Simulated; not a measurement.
Report: BaTiO₃ (Pm-3m), biaxial stress in the (001) plane

Cell and atoms are relaxed with PBEsol to each stress (compression positive); bands and masses by PBEsol with spin-orbit coupling, rigid bands (plane waves, PAW). Strains are changes of length against the unloaded cell.

```cif
data_BaO3Ti
_chemical_formula_sum 'Ba1 Ti1 O3'
_space_group_name_H-M_alt 'Pm-3m'
_space_group_IT_number 221
_space_group_name_Hall '-P 4 2 3'
_cell_length_a 3.96987
_cell_length_b 3.96987
_cell_length_c 3.96987
_cell_angle_alpha 90.000
_cell_angle_beta 90.000
_cell_angle_gamma 90.000
loop_
_atom_site_label
_atom_site_type_symbol
_atom_site_symmetry_multiplicity
_atom_site_Wyckoff_symbol
_atom_site_fract_x
_atom_site_fract_y
_atom_site_fract_z
_atom_site_occupancy
Ba1 Ba 1 b 0.50000 0.50000 0.50000 1
Ti1 Ti 1 a 0.00000 0.00000 0.00000 1
O1 O 3 d 0.00000 0.00000 0.50000 1
```

```
stress (GPa)  strain [001] (%)  strain [100] (%)  gap (eV)  mₑ* [001]  mₑ* [100]  mₕ* [001]  mₕ* [100]
------------  ----------------  ----------------  --------  ---------  ---------  ---------  ---------
-2.00                    -0.40              0.58     1.770       0.87       0.63       1.49        2.1
-1.00                    -0.20              0.29     1.786       0.77       0.66       1.65        2.0
0                            0                 0     1.802       0.69       0.69       1.87       1.87
1.00                      0.19             -0.28     1.800       0.63       0.72        2.2       1.70
2.00                      0.39             -0.55     1.797       0.59       0.74        2.7       1.54
```

[001] is the normal of the loaded plane; [010] strains as [100]. Masses are conductivity masses at 300 K in electron masses.

**Question.** From the two loads next to zero, find the biaxial modulus and the ratio of out-of-plane to in-plane strain.

**Answer.** Between -1.00 and 1.00 GPa the strain along [100] changes by -0.57 % and that along [001] by 0.39 %. The modulus is 2.00/0.0057 = 350 GPa and the ratio of the strains 0.68 (PBEsol, atoms relaxed). For a cubic (001) plane the ratio is 2C₁₂/C₁₁ and the modulus C₁₁ + C₁₂ − 2C₁₂²/C₁₁, which gives C₁₁ ≈ 320 GPa and C₁₂ ≈ 108 GPa.

**Question.** How fast does the gap move on either side of zero load?

**Answer.** Under tension, (1.770 − 1.802) eV over -2.00 GPa = 16 meV/GPa, or about -5.5 eV per unit strain; under compression, (1.797 − 1.802) eV over 2.00 GPa = -3 meV/GPa, or about 0.9 eV per unit strain. The two slopes part by 19 meV/GPa; gaps are resolved to about 0.01 eV, which allows 10 meV/GPa, so they differ.

Masses are those of dilute carriers in rigid bands with one relaxation time, without polarons. Third decimals of gaps are kept for the arithmetic. Every relaxation keeps the starting phase (space group P4/mmm under this load), so a transition, a distortion that breaks the symmetry or fracture can't show.

BaTiO3 (Pm-3m) is not the form stable at room temperature and pressure; it is a metastable, high-pressure, high- or low-temperature or hypothetical form.
